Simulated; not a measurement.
A junction of AlP and GaAs (wurtzite type) with the (11-20) plane, the lattice of AlP, plain interfaces has a valence offset of +1.08 eV and a conduction offset of -0.75 eV (GaAs less AlP; cell of 7/7 layers).

Plane-wave PAW runs of the program at 420 eV without spin–orbit coupling: superlattices relaxed at PBE give the line-up of the potential, and HSE06 the edges of the strained bulks, on coarser meshes and at the points of PBE's edges. Conduction edges are the lowest valleys, and lattices are PBE's, which mostly lie over measured ones. Materials are held in the type named, stable or not.

The pair is picked from cases where an offset moves by 0.05 eV or more; larger jumps than 0.2 eV per 1 % of strain, or 0.6 eV, are left out as doubtful line-ups.

Problem. How do they change on going to the lattice of GaAs, all else kept?

Solution. The valence offset moves by -0.42 eV to +0.66 eV, and the conduction offset moves by +0.10 eV to -0.65 eV.
